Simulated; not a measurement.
**ZrO$_{2}$ under load (space group P4_2/nmc): band-edge transport data**

Here is the system:

```yaml
crystal:
  lattice:
    - [3.59467, 0.00000, 0.00000]
    - [0.00000, 3.59467, 0.00000]
    - [0.00000, 0.00000, 5.20612]
  atoms:
    - { symbol: Zr, position: [0.00000, 0.00000, 0.00000] }
    - { symbol: Zr, position: [0.50000, 0.50000, 0.50000] }
    - { symbol: O, position: [0.00000, 0.50000, 0.30119] }
    - { symbol: O, position: [0.00000, 0.50000, 0.80119] }
    - { symbol: O, position: [0.50000, 0.00000, 0.19881] }
    - { symbol: O, position: [0.50000, 0.00000, 0.69881] }
```

All values below come from PBEsol with spin-orbit coupling, rigid bands (plane waves, PAW). Condition of this run: hydrostatic pressure -2 GPa (the target of the relaxation). How the cell was made: cell and atoms relaxed with PBEsol, then loaded as said.

The band gap comes out as 3.99 eV. The electron conductivity mass (300 K, dilute) is 0.62 (x), 0.62 (y), 2.3 (z) mₑ. The hole conductivity mass (300 K, dilute) is 4.1 (x), 4.1 (y), 0.85 (z) mₑ and the effective density of states N_c (300 K) is 2.3e19 cm⁻³. The effective density of states N_v (300 K) comes out as 5.8e20 cm⁻³ and the density-of-states mass, electrons is 0.94 mₑ. The density-of-states mass, holes comes out as 8.1 mₑ and the Seebeck coefficient, n-type 1e19 cm⁻³, 300 K is -287 μV/K. The best n-type power factor at 300 K for τ = 10 fs (best axis; densities from 1e16 to 1e21 cm⁻³ tried, whether or not they can be reached) is 5.7 μW/(cm·K²) at 1e20 cm⁻³ and the Seebeck coefficient, p-type 1e19 cm⁻³, 300 K is 582 μV/K.

Rigid bands; masses and Seebeck coefficients take one relaxation time τ for all states and one kind of carrier; polarons and phonon drag are left out.

ZrO2 under load (space group P4_2/nmc) is not the form stable at room temperature and pressure; it is a metastable, high-pressure, high- or low-temperature or hypothetical form.
